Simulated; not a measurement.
# A computed series for KBr: thickness series

The reference is KBr in the rock salt structure (space group Fm-3m, No. 225).

```
CELL_PARAMETERS angstrom
      0.00000     3.35261     3.35261
      3.35261     0.00000     3.35261
      3.35261     3.35261     0.00000
ATOMIC_POSITIONS crystal
  Br 0.00000 0.00000 0.00000
  K  0.50000 0.50000 0.50000
```

Cartesian axes are those of the cell as printed.

Free-standing slabs (2 atom(s) a layer) normal to the z axis with 15 Å of vacuum; in-plane cell held at bulk.

Level of theory: PBE, PAW, cutoff 420 eV, no spin-orbit coupling.

Notes on the quantities. excess energy per area of both faces: slab less bulk energy over the cell's area: twice a surface energy; layer's space group: with vacuum.

```json
[
 {"variant": "base", "excess energy per area of both faces": "–", "band gap": "4.31 eV", "thickness between the outermost nuclei": "–", "layer's space group": "–", "gap character": "–"},
 {"variant": "1 layer", "excess energy per area of both faces": "–", "band gap": "4.18 eV", "thickness between the outermost nuclei": "–", "layer's space group": "P4/mmm (No. 123)", "gap character": "indirect, M → Γ"},
 {"variant": "2 layers", "excess energy per area of both faces": "0.20 J/m²", "band gap": "4.37 eV", "thickness between the outermost nuclei": "3.42 Å", "layer's space group": "P4/nmm (No. 129)", "gap character": "direct at Γ"},
 {"variant": "3 layers", "excess energy per area of both faces": "0.21 J/m²", "band gap": "4.32 eV", "thickness between the outermost nuclei": "6.74 Å", "layer's space group": "P4/mmm (No. 123)", "gap character": "direct at Γ"},
 {"variant": "4 layers", "excess energy per area of both faces": "0.21 J/m²", "band gap": "4.32 eV", "thickness between the outermost nuclei": "10.10 Å", "layer's space group": "P4/nmm (No. 129)", "gap character": "direct at Γ"},
 {"variant": "5 layers", "excess energy per area of both faces": "0.21 J/m²", "band gap": "4.32 eV", "thickness between the outermost nuclei": "13.45 Å", "layer's space group": "P4/mmm (No. 123)", "gap character": "direct at Γ"},
 {"variant": "6 layers", "excess energy per area of both faces": "0.21 J/m²", "band gap": "4.31 eV", "thickness between the outermost nuclei": "16.81 Å", "layer's space group": "P4/nmm (No. 129)", "gap character": "direct at Γ"},
 {"variant": "7 layers", "excess energy per area of both faces": "0.21 J/m²", "band gap": "4.31 eV", "thickness between the outermost nuclei": "20.16 Å", "layer's space group": "P4/mmm (No. 123)", "gap character": "direct at Γ"}
]
```

The excess energy carries the mismatch between the slab's and the bulk's meshes. No phonon test of stability was made. k-point labels follow each cell's own Brillouin zone.
